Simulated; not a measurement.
Consider a 24-atom cell of (Ti,Ge)O2 started in the anatase structure, site fractions Ti 0.875, Ge 0.125, short-range order -0.14 in the first shell of the mixed sites (0 is random, a negative value favours unlike neighbours), space group C2 at the end. Its start:

```yaml
crystal:
  lattice:
    - [1.90406, -1.90406, -4.82513]
    - [-7.61687, -0.00003, -0.00023]
    - [0.00003, 7.61687, -0.00023]
  atoms:
    - { symbol: Ti, position: [0.98993, 0.49861, 0.99832] }
    - { symbol: Ge, position: [0.00000, 0.99950, 0.00050] }
    - { symbol: Ti, position: [0.00000, 0.50086, 0.49914] }
    - { symbol: Ti, position: [0.01007, 0.00168, 0.50138] }
    - { symbol: Ti, position: [0.49080, 0.37443, 0.12390] }
    - { symbol: Ti, position: [0.50000, 0.87322, 0.12678] }
    - { symbol: Ti, position: [0.50000, 0.37616, 0.62384] }
    - { symbol: Ti, position: [0.50920, 0.87610, 0.62557] }
    - { symbol: O, position: [0.07695, 0.26771, 0.01944] }
    - { symbol: O, position: [0.08000, 0.77108, 0.01954] }
    - { symbol: O, position: [0.08898, 0.27309, 0.52247] }
    - { symbol: O, position: [0.09242, 0.77230, 0.52400] }
    - { symbol: O, position: [0.58029, 0.39539, 0.89596] }
    - { symbol: O, position: [0.60512, 0.90105, 0.90219] }
    - { symbol: O, position: [0.58288, 0.39618, 0.39468] }
    - { symbol: O, position: [0.59284, 0.89809, 0.39718] }
    - { symbol: O, position: [0.41971, 0.10404, 0.60461] }
    - { symbol: O, position: [0.41712, 0.60532, 0.60382] }
    - { symbol: O, position: [0.39488, 0.09781, 0.09895] }
    - { symbol: O, position: [0.40716, 0.60282, 0.10191] }
    - { symbol: O, position: [0.90758, 0.47600, 0.22770] }
    - { symbol: O, position: [0.92001, 0.98046, 0.22892] }
    - { symbol: O, position: [0.91102, 0.47753, 0.72691] }
    - { symbol: O, position: [0.92305, 0.98056, 0.73229] }
```

Levels used, each named beside its values: PBE (plane waves to 420 eV, PAW); PBE with spin-orbit coupling (plane waves to 420 eV, PAW); HSE06 (plane waves to 420 eV, PAW). Geometries and values that name no level are of the first. Values not marked SOC have no spin–orbit coupling; the runs are not spin-polarised; PBE gaps are too small against experiment. Its k-point mesh 5×3×3, Fermi–Dirac width 0.01 eV. HSE06 ran on meshes of its own (3×2×2); its edges and gaps are taken over the mesh and over extra points off it, mostly where PBE has its edges.

**Question.** Predict the alloy's volume, bond lengths and gap.

**Answer.** 
| Quantity | Result |
|---|---|
| volume per atom | 11.60 Å³ |
| O–Ti bonds | 1.965 Å on average, from 1.932 to 2.024 (42) |
| Ge–O bonds | 1.921 Å on average, from 1.917 to 1.924 (6) |
| PBE gap over the mesh and listed points off it | 2.30 eV |
| HSE06 gap over the 3×2×2 mesh and listed points off it | 3.81 eV |
| PBE gap on the 5×3×3 mesh alone | 2.33 eV |
| PBE+SOC gap on the 5×3×3 mesh alone | 2.33 eV |
